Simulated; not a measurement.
ZnTe under load (space group Imm2), PBEsol with spin-orbit coupling, rigid bands. Condition of this run: uniaxial stress along [110] of 1 GPa (compression positive) (the target of the relaxation). Band gap 0.94 eV, N_c = 6.10e17 cm⁻³ and N_v = 5.57e18 cm⁻³ at 300 K, conductivity masses along z (a = (-0.02, 3.01, 3.06) Å; b = (3.01, -0.02, 3.06) Å; c = (2.99, 2.99, 0.00) Å) of 0.0885 mₑ (electrons) and 0.482 mₑ (holes). Take k_BT = 0.02585 eV.

A film of it is 8 nm thick, with its normal along the direction named. Estimate the confinement energies in an infinite well.

ħ²π²/(2m t²) = 0.376 eV·nm²/(m/mₑ × t²) gives 66.4 meV for electrons and 12.2 meV for holes, so the gap would widen to about 1.02 eV. Finite barriers and nonparabolic bands lower this, and with several valleys or bands the heaviest mass along the normal sets the lowest level, not this average.

What thermal injection velocity √(2k_BT/πm) limits a ballistic channel along the direction named?

1.81e7 cm/s for electrons and 7.75e6 cm/s for holes, a ratio of √(m_h/m_e) = 2.33, for dilute carriers.

Find the intrinsic carrier density and the intrinsic Fermi level.

n_i = √(N_c N_v) exp(−E_g/2k_BT) = 1.84e18 × exp(−18.18) = 2.3e10 cm⁻³. The level lies (k_BT/2) ln(N_v/N_c) = 29 meV from mid-gap (positive towards the conduction band). Each 0.1 eV added to the gap lowers n_i by a factor of 6.9.

Rigid bands with the computed gap, which PBEsol puts far below the measured one, so that real ZnTe has an intrinsic density lower by many orders of magnitude; masses take one relaxation time for all states.
